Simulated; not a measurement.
Take PbI$_{2}$ in the CdI2 type structure (space group P-3m1, No. 164; a = 4.5603 Å, c = 7.0557 Å) as the base. Axes: x lies along a and z along c of the hexagonal cell.

All numbers come from Kohn–Sham DFT with the r2SCAN+rVV10 functional, run with PAW and 500 eV plane waves, without spin-orbit coupling, earlier PAW set.

Base values:

| Property | Result |
|---|---|
| Band gap | 2.59 eV |
| Hole mass | 0.61 mₑ along k, 1.1 mₑ across (at A) |

One thing is altered: biaxial strain −4.79 %, plane normal [001], relaxed out of plane (Cartesian); in-plane vectors clamped, the third vector and the atoms free.

Task: Predict the new out-of-plane strain.

Result: The out-of-plane strain amounts to +4.35 %.

Task: What happens to the band gap?

Result: The band gap goes up by 0.13 eV (2.59 eV → 2.72 eV).

Task: Estimate the effect on the hole mass.

Result: The hole mass changes from 0.61 mₑ along k, 1.1 mₑ across (at A) to 0.36 mₑ along k, 1.2 mₑ across (at A).

With I and Pb present, leaving out spin-orbit coupling can change the band edges. Masses are band curvatures over ±0.01 Å⁻¹ around the edge. Along k means along the line from Γ to the band edge. Stability against distortions was not tested.
